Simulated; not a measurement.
## A Li slab with (100) faces (11 atoms a cell, 11 planes), at the in-plane lattice given

Level of theory: PBE (plane waves to 420 eV, PAW).

Slab: 11 atoms; k 9x9x1, smearing 0.1 eV, dipole-corrected; all atoms relaxed; start symmetry kept, larger cells not searched; no spin, no spin-orbit, no U.

End structure:

```yaml
crystal:
  lattice:
    - [3.49000, 0.00000, 0.00000]
    - [0.00000, 3.49000, 0.00000]
    - [0.00000, 0.00000, 34.50000]
  atoms:
    - { symbol: Li, position: [0.00000, 0.00000, 0.24156] }
    - { symbol: Li, position: [0.50000, 0.50000, 0.29238] }
    - { symbol: Li, position: [0.00000, 0.00000, 0.33971] }
    - { symbol: Li, position: [0.50000, 0.50000, 0.38799] }
    - { symbol: Li, position: [0.00000, 0.00000, 0.43666] }
    - { symbol: Li, position: [0.50000, 0.50000, 0.48478] }
    - { symbol: Li, position: [0.00000, 0.00000, 0.53290] }
    - { symbol: Li, position: [0.50000, 0.50000, 0.58158] }
    - { symbol: Li, position: [0.00000, 0.00000, 0.62986] }
    - { symbol: Li, position: [0.50000, 0.50000, 0.67719] }
    - { symbol: Li, position: [0.00000, 0.00000, 0.72800] }
```

```json
{
 "work_function_of_the_top_face": "3.02 eV",
 "energy_released_by_relaxation": "0.022 eV",
 "cost": "around 27 core-minutes (rough)"
}
```
